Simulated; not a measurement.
Start from GaSb in the zinc blende structure (space group F-43m, No. 216; a = 6.214 Å). Axes: x, y, z lie along the cube axes.

All numbers come from DFT with PBE, PAW potentials and a 420 eV plane-wave cutoff, spin-orbit coupling left out, earlier PAW set.

Before the change:

| Property | Value |
|---|---|
| Shortest interatomic distance | 2.691 Å |
| Pressure | 0.0 GPa |

Modification: biaxial strain −4.93 %, plane normal [111], relaxed out of plane (Cartesian); in-plane vectors clamped, the third vector and the atoms free.

Problem. How does this affect the energy relative to the base?

Solution. The energy grows by 54 meV/atom.

Problem. What happens to the shortest interatomic distance?

Solution. The shortest interatomic distance falls by 0.080 Å, from 2.691 Å to 2.611 Å.

Problem. Estimate the effect on the pressure.

Solution. The pressure (mean of the normal stresses, compression positive) goes from zero to 4.2 GPa.

No phonon test of stability was made. All final runs are without spin polarisation.
